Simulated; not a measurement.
A junction of SrTe and NaI (rock salt type) with the (110) plane, the lattice of NaI, plain interfaces has a valence offset of -1.76 eV and a conduction offset of +0.56 eV (NaI less SrTe; cell of 7/7 layers).

Plane-wave PAW runs of the program at 420 eV without spin–orbit coupling: superlattices relaxed at PBE give the line-up of the potential, and HSE06 the edges of the strained bulks, on coarser meshes and at the points of PBE's edges. Conduction edges are the lowest valleys, and lattices are PBE's, which mostly lie over measured ones. Materials are held in the type named, stable or not, and perovskites are cubic and untilted by symmetry.

The pair is picked from cases where an offset moves by 0.05 eV or more; larger jumps than 0.2 eV per 1 % of strain, or 0.6 eV, are left out as doubtful line-ups.

Task: How do they change on going to the lattice of SrTe, all else kept?

Result: The valence offset moves by +0.23 eV to -1.53 eV, and the conduction offset moves by -0.21 eV to +0.35 eV.
